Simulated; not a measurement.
Take AlAs in the zinc blende structure (space group F-43m, No. 216) as the base.

```xyz
2
Lattice="0.0000 2.8390 2.8390 2.8390 0.0000 2.8390 2.8390 2.8390 0.0000" Properties=species:S:1:pos:R:3 pbc="T T T"
As     4.2585     4.2585     4.2585
Al     0.0000     0.0000     0.0000
```

Cartesian axes are those of the cell as printed.

The values are results of r2SCAN (PAW, no spin-orbit coupling), not measurements.

For the base:

```
Property                            Result
---------------------  -------------------
Valence-band top at Γ  0.00, 0.00, 0.00 eV
```

Now apply this change: tensor shear ε_yz = −0.86 % (engineering shear γ = -0.0172); the atoms relax in the strained cell.

Task: Estimate the effect on the stress and valence-band top at Γ.

Result: The stress (xx, yy, zz, yz, xz, xy; compression positive) is (-0.01, 0.01, 0.01, 1.00, 0.00, 0.00) GPa; the valence-band top at Γ (three highest levels, from the VBM) goes from 0.00, 0.00, 0.00 eV to 0.00, -0.08, -0.15 eV.

The levels and masses belong to the bands next to the band gap. Whether these cells are dynamically stable was not tested.
